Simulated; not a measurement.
**NbC under a change: 7 layers**

The parent structure is NbC in the rock salt structure (space group Fm-3m, No. 225; a = 4.4819 Å). Axes: x, y, z lie along the cube axes.

Perturbation: a free-standing slab of 7 layers (14 atoms, 2 a layer) is cut normal to the z axis, with 15 Å of vacuum and the in-plane cell held at bulk.

Calculations: Kohn–Sham DFT with the r2SCAN functional, run with PAW and 500 eV plane waves, no SOC. Γ-centred 15×15×1 mesh, Fermi–Dirac width 0.05 eV, for the changed cell.

Layer's space group (with vacuum): P4/mmm (No. 123)
Shortest interatomic distance: 3.884 bohr (base 4.235 bohr)
Band gap: zero (base zero)
Excess energy per area of both faces (slab less bulk energy over the cell's area: twice a surface energy): 3.1 J/m² (uncertain by up to 0.2 J/m²)
Thickness between the outermost nuclei: 13.49 Å
Change of the spacing d12 from its bulk value of 2.241 Å: -2.0 %
Change of the spacing d23 from its bulk value of 2.241 Å: -0.7 %

Cost of the whole job for the changed cell (relaxation, final SCF and bands): very roughly 9 core-minutes.

The excess energy carries the mismatch between the slab's and the bulk's meshes. Stability against distortions was not tested. All final runs are without spin polarisation. An odd electron count without spin: NbC.
